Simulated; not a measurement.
Starting geometry of a relaxation of a model of amorphous In24O37Zn, as a machine-learned potential (CHGNet) left it. It is a model cell: composition and starting density were chosen by hand, and all elements were melted together.

```
In24ZnO37
1.0
    9.56761     0.00000     0.00000
    0.00000     9.56761     0.00000
    0.00000     0.00000     9.56761
In O Zn
24 37 1
Direct
  0.10346   0.72061   0.43347
  0.23429   0.89538   0.77585
  0.43992   0.03655   0.11517
  0.83029   0.90922   0.32055
  0.75070   0.55575   0.46789
  0.20880   0.54557   0.02296
  0.31190   0.23694   0.76990
  0.52645   0.67470   0.93825
  0.10229   0.89812   0.12999
  0.73802   0.21167   0.17050
  0.12702   0.40275   0.43055
  0.57757   0.00468   0.79601
  0.99655   0.43823   0.78422
  0.54642   0.80586   0.50859
  0.87398   0.78068   0.70282
  0.85371   0.17763   0.57705
  0.40273   0.68868   0.25409
  0.84044   0.57807   0.07959
  0.21251   0.07789   0.42855
  0.07039   0.24248   0.11054
  0.53244   0.17793   0.45342
  0.34956   0.56813   0.66388
  0.84204   0.96140   0.95607
  0.65004   0.40400   0.74222
  0.05350   0.91931   0.35902
  0.84299   0.56286   0.67748
  0.56445   0.59767   0.62162
  0.33248   0.27770   0.42354
  0.17265   0.42754   0.64813
  0.22501   0.08212   0.18284
  0.20888   0.08154   0.65187
  0.29773   0.61352   0.44748
  0.67749   0.51772   0.94713
  0.52405   0.22091   0.21736
  0.17906   0.40307   0.21092
  0.37016   0.05192   0.90074
  0.43192   0.97514   0.39200
  0.86657   0.79517   0.13589
  0.77813   0.79797   0.50136
  0.48039   0.82425   0.09735
  0.84158   0.28470   0.77338
  0.96422   0.55741   0.39114
  0.43445   0.41419   0.80353
  0.41493   0.52395   0.10654
  0.18669   0.71015   0.19681
  0.53557   0.18263   0.67535
  0.02288   0.20950   0.44044
  0.70045   0.81153   0.86165
  0.15263   0.32669   0.92172
  0.30931   0.68103   0.86126
  0.81336   0.00383   0.71827
  0.09021   0.77580   0.64707
  0.73650   0.09673   0.37820
  0.01045   0.59187   0.94290
  0.69666   0.34346   0.50872
  0.65728   0.07904   0.00471
  0.44552   0.86204   0.68879
  0.92395   0.07559   0.13608
  0.60407   0.67182   0.33622
  0.05614   0.91550   0.91813
  0.87932   0.36994   0.14727
  0.38101   0.36305   0.23186
```

All values below come from PBE, scalar-relativistic without spin-orbit coupling (plane waves to 420 eV, PAW). Sampling: the zone centre alone; Fermi-Dirac width 0.02 eV; no spin polarisation. The cell may change its shape at fixed volume.

Cut-offs for bonds: In-In 3.12 Å, In-O 2.82 Å, In-Zn 2.90 Å, O-O 1.58 Å, O-Zn 2.26 Å, Zn-Zn 2.68 Å. Two cations that share two anions don't count as bonded, nor two that share one unless they lie closer than In-In 3.04 Å, In-Zn 2.82 Å, Zn-Zn 2.61 Å.

### Question
What does the relaxation do?

### Answer
The energy falls by 24 meV/atom in 40 steps, and the largest force component goes from 0.30 to 0.020 eV/Å. The run converged. Stress components of up to 1.4 GPa stay. Mean coordination at one set of cut-offs (metal atoms count anions alone where O, N, F or Cl are present): In 5.50 to 5.42, O 3.68 to 3.62, Zn 4.00 to 4.00.

### Question
How do the atoms move (Å, apart from the cell's own change and a common shift)?

### Answer

```csv
atom,dx,dy,dz
O46,0.80,-0.98,-0.49
O59,0.47,-0.67,-0.62
O43,0.10,-0.57,-0.69
O51,0.86,-0.07,0.02
O32,0.51,0.60,0.11
In8,-0.04,0.31,-0.46
O36,0.10,0.44,0.27
O57,-0.10,0.07,0.48
In14,-0.31,0.23,0.26
O39,-0.41,-0.04,-0.14
In17,0.37,-0.14,-0.14
O27,-0.10,0.22,0.30
In12,-0.12,0.22,0.27
In18,-0.30,0.08,0.17
In7,-0.31,-0.08,0.11
In2,-0.23,-0.23,-0.10
O60,0.26,-0.03,0.17
O50,-0.09,-0.28,-0.08
In11,-0.28,-0.11,0.02
O48,0.04,0.24,-0.17
O33,-0.17,0.23,-0.06
In15,-0.12,0.06,-0.24
In22,-0.03,-0.25,-0.06
O52,-0.04,-0.24,-0.08
In24,0.07,0.24,0.06
In16,-0.18,-0.11,0.13
In1,0.21,-0.05,-0.09
O54,-0.18,0.00,0.15
In6,-0.13,0.13,0.14
O31,0.17,-0.14,0.02
In3,0.02,-0.01,0.22
O45,0.19,0.07,0.07
O44,-0.13,-0.16,0.03
In9,0.05,0.07,0.17
O47,-0.10,-0.07,0.14
In23,0.17,-0.03,-0.07
In13,-0.09,0.12,0.09
O35,-0.16,-0.02,0.05
O55,-0.08,0.09,0.10
O56,0.08,-0.09,0.11
O53,0.05,0.08,-0.13
O58,0.08,0.05,-0.13
O30,-0.02,0.04,0.15
Zn62,-0.14,-0.06,0.05
O29,-0.13,0.03,-0.05
In21,0.01,0.14,0.02
O25,-0.06,-0.04,0.12
O28,-0.09,0.04,0.10
O42,0.07,0.11,-0.04
O61,-0.11,0.04,-0.06
O49,-0.09,0.08,0.01
O41,-0.05,0.08,0.06
O40,-0.01,0.01,-0.11
O38,0.02,0.10,0.01
O26,-0.02,0.07,-0.07
In10,-0.03,0.03,-0.08
In4,-0.06,0.05,-0.02
In19,-0.07,0.01,0.04
In20,-0.07,0.04,0.01
In5,0.03,0.00,-0.07
O34,-0.04,0.01,0.06
O37,-0.04,0.05,-0.01
```
